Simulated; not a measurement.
Base system: CaF2 in the fluorite structure (space group Fm-3m, No. 225).

```
CaF2
1.0
    0.00000     2.75548     2.75548
    2.75548     0.00000     2.75548
    2.75548     2.75548     0.00000
Ca F
1 2
Direct
  0.00000   0.00000   0.00000
  0.25000   0.25000   0.25000
  0.75000   0.75000   0.75000
```

Cartesian axes are those of the cell as printed.

Calculations: PBE, scalar-relativistic without spin-orbit coupling.

Strains are applied to the cell and any free atomic positions relax; under biaxial strain the out-of-plane vector relaxes too.

One change was made to it. Results:

```json
[
 {"quantity": "pressure (mean of the normal stresses, compression positive)", "base": "0.0 kbar", "after": "-29.8 kbar"},
 {"quantity": "energy relative to the base (free energy F)", "base": "0 meV/atom", "after": "+19 meV/atom"},
 {"quantity": "band gap", "base": "7.14 eV", "after": "6.87 eV"},
 {"quantity": "smallest direct gap", "base": "7.39 eV", "after": "7.08 eV"}
]
```

Question: What was done to the base?
A) biaxial strain +4.95 %, plane normal [001], relaxed out of plane
B) biaxial strain +1.74 %, plane normal [111], relaxed out of plane
C) biaxial strain +4.53 %, plane normal [111], relaxed out of plane
D) biaxial strain −0.29 %, plane normal [001], relaxed out of plane
E) isotropic strain −2.10 %

Answer: C, biaxial strain +4.53 %, plane normal [111], relaxed out of plane. For comparison, the band gap in the other runs: biaxial strain −0.29 %, plane normal [001], relaxed out of plane gives 7.16 eV; isotropic strain −2.10 % gives 7.52 eV; biaxial strain +4.95 %, plane normal [001], relaxed out of plane gives 6.38 eV; biaxial strain +1.74 %, plane normal [111], relaxed out of plane gives 7.04 eV.

No phonon test of stability was made.
